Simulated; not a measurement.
Consider interstitial N in wurtzite AlN, charge state -1. The step: several atoms move together, N the farthest; the atom moves 1.82 Å along (-0.06, -0.43, -0.26) of the unit cell; the moving atom starts with neighbours Al at 1.83, 2 Al at 1.87; N at 1.50 Å and ends with Al at 1.76, 2 Al at 2.02, Al at 2.04; N at 1.50 Å. A PBE band (plane-wave PAW, the Γ point alone, 72 host sites, 132 SCF runs with any check of the saddle's order, static, no finite-size correction) gives a forward barrier of 1.31 eV. The saddle point's order was not checked, and it lies on a symmetry element of the cell, where a band can be held. The charge state is imposed; whether it is stable for some Fermi level was not computed. Sites that were not tried may lie lower.

Single points at the band's start and saddle point can refine it. Rough cost of one point, in units of the band's mean SCF on the same machine:

| Level | Cost of one point |
|---|---|
| PBE, a 2×2×2 k-point mesh shifted by half a step along c | about 7 |
| r2SCAN at 500 eV, the Γ point alone | about 5 |

### Question
Which of these move the barrier by more than 0.1 eV, and how far does each move it?

### Answer
Not one does. PBE, a 2×2×2 k-point mesh shifted by half a step along c: +0.08 eV; r2SCAN at 500 eV, the Γ point alone: +0.03 eV. Each functional is compared with PBE at the same k-points.

The program is an electronic-structure code.
